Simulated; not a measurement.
The parent structure is KCl in the rock salt structure (space group Fm-3m, No. 225; a = 6.243 Å). Axes: x, y, z lie along the cube axes.

Method: PBEsol (plane waves to 420 eV, PAW, no spin-orbit coupling).

For the base:

The band gap comes out as 5.10 eV and the gap character comes out as direct at Γ.

It is then changed as follows: tensile biaxial strain of 0.50 % in the plane normal to [001], as in epitaxy on a mismatched substrate; the out-of-plane cell vector and the atoms relax.

Q: Predict the new in-plane stress.

A: The mean in-plane stress (compression positive) comes out as -0.2 GPa.

Q: How does this affect the out-of-plane strain?

A: The out-of-plane strain comes out as -0.12 %.

Q: Predict the new band gap.

A: The band gap falls by 0.03 eV (5.10 eV → 5.07 eV).

Q: What happens to the gap character?

A: The gap character remains direct at Γ.

Gaps are read on the SCF mesh and a high-symmetry path. No phonon test of stability was made. k-point labels follow each cell's own Brillouin zone.

The program is a first-principles code.
